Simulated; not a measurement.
A structure of (K,Na)(Nb,Ta)O3 alloy cell KNaNbTaO6 (perovskite start) off equilibrium:

```yaml
crystal:
  lattice:
    - [8.03409, -0.00026, -0.00069]
    - [-0.00027, 8.06641, 0.00993]
    - [-0.00072, 0.00991, 8.08905]
  atoms:
    - { symbol: K, position: [0.00192, 0.00300, 0.00538] }
    - { symbol: K, position: [0.00237, 0.00355, 0.50418] }
    - { symbol: K, position: [0.00196, 0.50400, 0.00430] }
    - { symbol: K, position: [0.00194, 0.50346, 0.50497] }
    - { symbol: Na, position: [0.50867, 0.01956, 0.02498] }
    - { symbol: Na, position: [0.50809, 0.02157, 0.52428] }
    - { symbol: Na, position: [0.50930, 0.51960, 0.02421] }
    - { symbol: Na, position: [0.50848, 0.51887, 0.52538] }
    - { symbol: Nb, position: [0.25826, 0.25949, 0.26044] }
    - { symbol: Nb, position: [0.25778, 0.25957, 0.76102] }
    - { symbol: Nb, position: [0.25849, 0.75868, 0.26089] }
    - { symbol: Nb, position: [0.25852, 0.76003, 0.76036] }
    - { symbol: Ta, position: [0.75216, 0.25652, 0.25781] }
    - { symbol: Ta, position: [0.75234, 0.25634, 0.75778] }
    - { symbol: Ta, position: [0.75233, 0.75638, 0.25826] }
    - { symbol: Ta, position: [0.75214, 0.75662, 0.75814] }
    - { symbol: O, position: [0.25190, 0.23721, 0.99447] }
    - { symbol: O, position: [0.25338, 0.24795, 0.49432] }
    - { symbol: O, position: [0.25095, 0.74838, 0.99427] }
    - { symbol: O, position: [0.25394, 0.73734, 0.49434] }
    - { symbol: O, position: [0.74202, 0.24694, 0.99634] }
    - { symbol: O, position: [0.74047, 0.24636, 0.49628] }
    - { symbol: O, position: [0.74217, 0.74668, 0.99659] }
    - { symbol: O, position: [0.73983, 0.74711, 0.49652] }
    - { symbol: O, position: [0.25167, 0.99487, 0.24645] }
    - { symbol: O, position: [0.25651, 0.99506, 0.73549] }
    - { symbol: O, position: [0.25331, 0.49482, 0.23603] }
    - { symbol: O, position: [0.24820, 0.49492, 0.74661] }
    - { symbol: O, position: [0.74220, 0.99709, 0.24579] }
    - { symbol: O, position: [0.73739, 0.99674, 0.74628] }
    - { symbol: O, position: [0.74051, 0.49702, 0.24652] }
    - { symbol: O, position: [0.74510, 0.49669, 0.74592] }
    - { symbol: O, position: [0.99488, 0.24766, 0.24675] }
    - { symbol: O, position: [0.99512, 0.24304, 0.74541] }
    - { symbol: O, position: [0.99503, 0.74572, 0.24731] }
    - { symbol: O, position: [0.99464, 0.74969, 0.74539] }
    - { symbol: O, position: [0.49939, 0.24250, 0.24031] }
    - { symbol: O, position: [0.49956, 0.24710, 0.74190] }
    - { symbol: O, position: [0.49954, 0.74390, 0.23987] }
    - { symbol: O, position: [0.49926, 0.73789, 0.74332] }
```

Calculation: PBE (plane waves to 420 eV, PAW). No spin–orbit coupling; the runs are not spin-polarised. Its k-point mesh 3×3×3, Fermi–Dirac width 0.01 eV.

Task: What forces act on the atoms (eV/Å, in the order given), and what is the pressure?

Result: 
```csv
atom,Fx,Fy,Fz
K1,-0.016,-0.012,-0.032
K2,-0.020,-0.015,-0.034
K3,-0.017,-0.021,-0.028
K4,-0.018,-0.020,-0.031
Na5,0.012,-0.040,-0.039
Na6,0.014,-0.036,-0.043
Na7,0.010,-0.031,-0.044
Na8,0.017,-0.042,-0.040
Nb9,0.159,0.166,0.099
Nb10,0.144,0.135,0.196
Nb11,0.162,0.178,0.146
Nb12,0.159,0.131,0.159
Ta13,0.011,0.024,0.040
Ta14,0.019,0.036,0.064
Ta15,0.002,0.046,0.030
Ta16,0.002,0.020,0.047
O17,0.034,0.136,-0.360
O18,0.019,0.079,-0.324
O19,0.037,0.078,-0.339
O20,0.019,0.125,-0.314
O21,0.033,0.010,-0.060
O22,0.042,0.011,-0.045
O23,0.042,0.006,-0.066
O24,0.042,0.007,-0.045
O25,0.021,-0.298,0.124
O26,0.004,-0.300,0.161
O27,0.017,-0.250,0.156
O28,0.044,-0.286,0.109
O29,0.028,-0.058,0.024
O30,0.045,-0.029,0.016
O31,0.034,-0.027,0.010
O32,0.021,-0.026,0.010
O33,0.276,0.022,0.045
O34,0.257,0.056,0.057
O35,0.250,0.038,0.051
O36,0.281,0.025,0.043
O37,-0.531,0.026,0.078
O38,-0.564,0.037,0.055
O39,-0.554,0.035,0.063
O40,-0.539,0.065,0.059
```

Pressure: -2.21 GPa.
